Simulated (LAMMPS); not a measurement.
Molecular dynamics of Si (diamond structure), a cell 114 Å long along the (001) normal (4200 atoms) with 66 % of it melted and the whole then held at 1180 K and zero normal pressure.

Level of theory: classical MD, pair style edip, file Si.edip (LAMMPS).

```
t (ps)  crystalline share
------  -----------------
0.000               0.339
15.00               0.354
30.00               0.361
45.00               0.365
60.00               0.363
75.00               0.368
90.00               0.371
105.0               0.381
120.0               0.382
135.0               0.385
150.0               0.388
165.0               0.397
180.0               0.402
195.0               0.404
210.0               0.413
225.0               0.425
240.0               0.426
255.0               0.437
270.0               0.440
285.0               0.453
300.0               0.451
315.0               0.450
330.0               0.456
345.0               0.458
360.0               0.468
375.0               0.462
390.0               0.468
405.0               0.474
420.0               0.480
435.0               0.480
450.0               0.482
465.0               0.488
480.0               0.491
495.0               0.496
510.0               0.499
525.0               0.503
540.0               0.513
555.0               0.516
570.0               0.513
585.0               0.511
600.0               0.520
```

Read off the interface speed (growth positive), the direction.

The speed of each of the two interfaces is the slope of the share times half the cell length. interface speed (growth positive): 1.70 ± 0.07 m/s; direction: the crystal grows.
